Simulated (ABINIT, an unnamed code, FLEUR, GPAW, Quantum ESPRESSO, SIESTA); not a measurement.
## Code comparison for SbAs (R3m, 2 atoms in the cell)

Self-consistent single point.

```
CELL_PARAMETERS angstrom
      2.03272     1.17359     3.71659
     -2.03272     1.17359     3.71659
      0.00000    -2.34718     3.71659
ATOMIC_POSITIONS crystal
  Sb 0.22910 0.22910 0.22910
  As 0.77090 0.77090 0.77090
```

Shared settings, as the unnamed code writes them: kpoints.mp_grid.grid = 4 4 4; scf.occupations.method = fermi_dirac; scf.occupations.width = 0.1 eV. Potentials and cutoffs stand in the table.

```csv
code,model,pressure (GPa),largest force (eV/Å),cutoff
unnamed code,"PBEsol, PAW files made with PBE",-2.10,0.123,default
FLEUR,"PBEsol, all-electron FLAPW (FLEUR), scalar-relativistic valence",–,0.071,Kmax 4.2 1/bohr
GPAW,"PBEsol, GPAW PAW datasets PBEsol (made by gpaw-setup)",-2.32,0.140,550 eV
SIESTA,"GGA PBEsol, numerical atomic orbitals DZP, PseudoDojo PBEsol standard norm-conserving potentials (rewritten from UPF to PSML)",-0.68,0.398,grid 400 Ry
Quantum ESPRESSO,"PBEsol, PSlibrary PAW (PBE) pseudopotentials",-2.12,0.100,30 Ry
ABINIT,"PBEsol, norm-conserving pseudopotentials (PseudoDojo nc-sr-04 PBEsol standard)",-2.11,0.118,42 Ha
```

A dash marks a value that a program does not give, or that is left out as unsure.

On the unnamed code's run: spin-orbit coupling is off.

The spread over the programs that give each value: pressure within 1.64 GPa; largest force within 0.327 eV/Å.

SIESTA uses small atom-centred bases, whose incompleteness enters pressures, forces and empty levels differently from a plane-wave cutoff. FLEUR treats all electrons, but the usual bases taken here (sphere radii, linearisation, local orbitals, empty states) were not tested for convergence, so the values are no reference for the others. The unnamed code's pressure is given at a fixed set of plane waves, as the other plane-wave codes print theirs. In the pressure, SIESTA (by 1.43) lies more than 1 GPa from the median of the plane-wave programs. In the force vectors, SIESTA (by 0.519) lies more than 0.08 eV/Å from the median of the plane-wave programs.

On the base mesh (7 7 7) the same programs gave: the unnamed code pressure -1.83 GPa; Quantum ESPRESSO pressure -1.84 GPa; ABINIT pressure -1.83 GPa; GPAW pressure -2.05 GPa; SIESTA pressure -0.39 GPa.

The starting cell comes from a database of computed structures (which also holds hypothetical and non-ambient phases and stackings), without a prior relaxation at this level.

Left out of this page: CP2K (on another mesh); Elk (not drawn, or without a comparable value).

Keys are those of the unnamed code.
